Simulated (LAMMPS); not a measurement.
Symmetric tilt boundaries about [1-10] in Fe (bcc) at 0 K, each the lowest of many starting structures.

Level of theory: classical force field (static), pair style eam/fs, file VFe_mm.eam.fs (LAMMPS).

```
rotation (°)      energy   Σ  excess volume  plane
------------  ----------  --  -------------  -----
20.1           1.11 J/m²  33         0.16 Å  (118)
26.5           1.15 J/m²  19         0.23 Å  (116)
31.6           1.22 J/m²  27         0.25 Å  (115)
38.9           1.17 J/m²   9         0.32 Å  (114)
44             1.22 J/m²  57         0.31 Å  (227)
50.5           1.11 J/m²  11         0.28 Å  (113)
55.9           1.04 J/m²  41         0.23 Å  (338)
70.5          0.260 J/m²   3         0.01 Å  (112)
86.6           1.11 J/m²  17         0.21 Å  (223)
97.1           1.26 J/m²  57         0.30 Å  (445)
102            1.30 J/m²  81         0.32 Å  (778)
109            1.31 J/m²   3         0.36 Å  (111)
121            1.25 J/m²  33         0.28 Å  (554)
124            1.21 J/m²  41         0.24 Å  (443)
130            1.02 J/m²  11         0.22 Å  (332)
141            1.18 J/m²   9         0.09 Å  (221)
148            1.25 J/m²  27         0.11 Å  (552)
153            1.31 J/m²  19         0.23 Å  (331)
162            1.14 J/m²  83         0.17 Å  (992)
```
